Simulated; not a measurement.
## Pressure series in Fe4N

The parent structure is Fe4N (space group Pm-3m, No. 221; a = 3.6895 Å; ferromagnetic; a cell from a computed database, its experimental status unchecked).

Cell and atoms are relaxed at each pressure.

Method: PBEsol (PAW, no spin-orbit coupling).

Notes on the quantities. enthalpy: H = E + PV relative to the base's energy.

```
variant                enthalpy  lattice parameter a
----------------  -------------  -------------------
base                          –           6.972 bohr
pressure −2 GPa   -0.13 eV/atom           7.000 bohr
pressure −1 GPa   -0.06 eV/atom           6.986 bohr
pressure 0.3 GPa  +0.02 eV/atom           6.968 bohr
pressure 0.7 GPa  +0.04 eV/atom           6.963 bohr
pressure 1.5 GPa  +0.09 eV/atom           6.954 bohr
pressure 3 GPa    +0.19 eV/atom           6.937 bohr
pressure 5 GPa    +0.31 eV/atom           6.917 bohr
pressure 7.5 GPa  +0.46 eV/atom           6.893 bohr
pressure 10 GPa   +0.61 eV/atom           (withheld)
```

**Question.** Complete the table.

**Answer.** 
- pressure 10 GPa, lattice parameter a: 6.871 bohr

The magnetic state is the one reached from the starting moments; the real material's order can differ, and small cells can't hold many antiferromagnetic ones. Load acts through the strain it causes; cell and atoms are relaxed under it. Stability against distortions was not tested. Competing high-pressure phases were not computed.
